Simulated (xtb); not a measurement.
xtb 6.7.1, GFN2-xTB: Ti(NEt2)2(H)2 (CC[N](CC)[TiH2][N](CC)CC), 33 atoms. The geometry is a generated start, not checked to be a minimum at this level.

| Item | Value |
|---|---|
| method | GFN2-xTB |
| --acc | 1 (default) |
| --etemp (K) | 300 (default) |
| detailed input (--input) | none: ANC optimiser, Lindh (1995) Hessian, microcycle=20, maxdispl=1.0, hlow=0.01 (default) |
| basis functions | 72 |
| valence electrons | 68 |

Charge 0 and multiplicity 1 are set for this test and not shown to be the ground state.

The structure is relaxed from this start with --opt LEVEL for the levels crude, sloppy, loose, lax, normal, tight, vtight, extreme, once each. Up to the end of the extreme run atoms move by at most 2.2 Å along an axis.

**Question.** What is the loosest level that ends within 1 meV of the extreme run, and how many cycles does it take?

**Answer.** vtight: 107 cycles against 111, ending 0.011 meV above.

```
level    cycles  energy above the extreme run (meV)  gradient norm (eV/Å)
-------  ------  ----------------------------------  --------------------
crude         1                                 150                 0.069
sloppy        1                                 150                 0.069
loose         1                                 150                 0.069
lax           1                                 150                 0.069
normal       11                                 140                 0.027
tight        14                                 140                0.0093
vtight      107                               0.011                0.0070
extreme     111                                   —                0.0020
```
